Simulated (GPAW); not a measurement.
Several settings converged on a (001) slab of Sb (cut from a parent of space group no. 166; 6 atoms in the cell)

```
Sb
1.0
    4.33155     0.00000     0.00000
   -2.16578     3.75123     0.00000
    0.00000     0.00000    23.81241
Sb
6
Direct
  0.00000   0.00000   0.29396
  0.66667   0.33333   0.70604
  0.66667   0.33333   0.45252
  0.33333   0.66667   0.38894
  0.33333   0.66667   0.61106
  0.00000   0.00000   0.54749
```

Base method: PBEsol, GPAW PAW datasets PBEsol (made by gpaw-setup) (plane waves; GPAW).

Base settings: mode = pw; ecut = 600 eV; xc = PBEsol; kpts = 4 4 1; mesh shift (steps) = 0 0 0; occupations.name = fermi-dirac; occupations.width = 0.1 eV; nbands = -12; convergence.density = 1e-05 e/electron; convergence.energy = 1e-05 eV/electron.

The count of work is k-points × plane waves × bands × iterations; it is no time. Core times come from one kind of shared machine, to one figure; runs under 30 s give none.

**The vacuum**

The mesh stays at the base's, so the ladder's end is converged at best in this setting alone.

Only quantities that move along the ladder and can be compared are tabulated.

```tsv
vacuum between outermost atoms (Å)	free energy less the last step's (meV/atom)	largest difference of a force vector from the last step's (eV/Å)	count of work / last	core time / last (rough)
3.0	-118.45	1.163	0.32	0.3
5.0	-5.06	0.087	0.39	0.3
7.0	-0.21	0.006	0.40	0.3
10.0	0.01	0.001	0.50	0.5
14.0	0.01	0.001	0.57	0.8
30.0	0.00	0.000	1.0	1
```

Smallest vacuum between outermost atoms (Å) that holds the free energy within 1 meV/atom of the last step, with all finer ones: 7.0, at 0.40 of the last step's count of work and about 0.3 of the last step's time; the step before is off by 5.1 meV/atom.

Smallest vacuum between outermost atoms (Å) that holds the forces within 0.005 eV/Å of the last step, with all finer ones: 10.0; the step before is off by 0.006 eV/Å.

**The k-point mesh**

Only quantities that move along the ladder and can be compared are tabulated.

| kpts | free energy less the last step's (meV/atom) | largest difference of a force vector from the last step's (eV/Å) | count of work / last | core time / last (rough) |
|---|---|---|---|---|
| 2 2 1 | 210.92 | 1.572 | 0.12 | 0.1 |
| 4 4 1 | -24.09 | 0.408 | 0.20 | 0.2 |
| 5 5 1 | -13.99 | 0.133 | 0.25 | 0.2 |
| 7 7 1 | -8.37 | 0.026 | 0.41 | 0.3 |
| 9 9 1 | 2.20 | 0.011 | 0.65 | 0.6 |
| 10 10 1 | 0.00 | 0.000 | 1.0 | 1 |

Coarsest kpts that holds the free energy within 5 meV/atom of the last step, with all finer ones: 9 9 1; the step before is off by 8.4 meV/atom.

Coarsest kpts that holds the forces within 0.02 eV/Å: not settled: the last two steps still differ by 0.011 eV/Å, over half the tolerance, so the ladder does not show it.

**The plane-wave cutoff**

The mesh stays at the base's, so the ladder's end is converged at best in this setting alone.

Only quantities that move along the ladder and can be compared are tabulated.

| ecut | free energy less the last step's (meV/atom) | largest difference of a force vector from the last step's (eV/Å) | count of work / last | core time / last (rough) |
|---|---|---|---|---|
| 300 eV | 627.47 | 0.006 | 0.16 | 0.2 |
| 360 eV | 271.40 | 0.012 | 0.18 | 0.2 |
| 420 eV | 85.81 | 0.005 | 0.21 | 0.2 |
| 510 eV | 8.80 | 0.003 | 0.29 | 0.3 |
| 600 eV | 0.75 | 0.002 | 0.35 | 0.3 |
| 720 eV | 0.41 | 0.002 | 0.49 | 0.4 |
| 1200 eV | 0.00 | 0.000 | 1.0 | 1 |

Coarsest ecut that holds the free energy within 5 meV/atom of the last step, with all finer ones: 600 eV, at 0.35 of the last step's count of work and about 0.3 of the last step's time; the step before is off by 8.8 meV/atom.

On the base run: the starting cell has typed, rounded lattice constants, without a prior relaxation at this level. The slab is cut from that crystal through its bonded bilayers, not between them, so each face is a half bilayer with broken bonds, unlike the natural cleavage face. The faces are unrelaxed. Its lattice was rescaled by up to half a per cent. In the base run, forces exceed 1 eV/Å. Without a gap this mesh is coarse (it stands for a supercell whose shortest in-plane vector is 17 Å).
